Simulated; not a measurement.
Start from KTaO$_{3}$ in the cubic perovskite structure (space group Pm-3m, No. 221; a = 3.985 Å). Axes: x, y, z lie along the cube axes.

Method: PBEsol, PAW, 420 eV (no spin-orbit coupling).

Strains are applied to the cell and any free atomic positions relax; under biaxial strain the out-of-plane vector relaxes too.

One change was made to it. Results:

The pressure (mean of the normal stresses, compression positive) goes from zero to 6.73 GPa; the shortest interatomic distance drops by 0.036 Å, from 1.993 Å to 1.957 Å; the energy goes up by 14 meV/atom.

Question: Which change produced these results?
(A) biaxial strain −2.40 %, plane normal [001], relaxed out of plane
(B) biaxial strain −1.20 %, plane normal [001], relaxed out of plane
(C) biaxial strain −0.60 %, plane normal [001], relaxed out of plane
(D) biaxial strain −1.80 %, plane normal [001], relaxed out of plane

Answer: D, biaxial strain −1.80 %, plane normal [001], relaxed out of plane. For comparison, the energy relative to the base in the other runs: biaxial strain −2.40 %, plane normal [001], relaxed out of plane gives +25 meV/atom; biaxial strain −0.60 %, plane normal [001], relaxed out of plane gives +1.5 meV/atom; biaxial strain −1.20 %, plane normal [001], relaxed out of plane gives +6.0 meV/atom.

Stability against distortions was not tested.
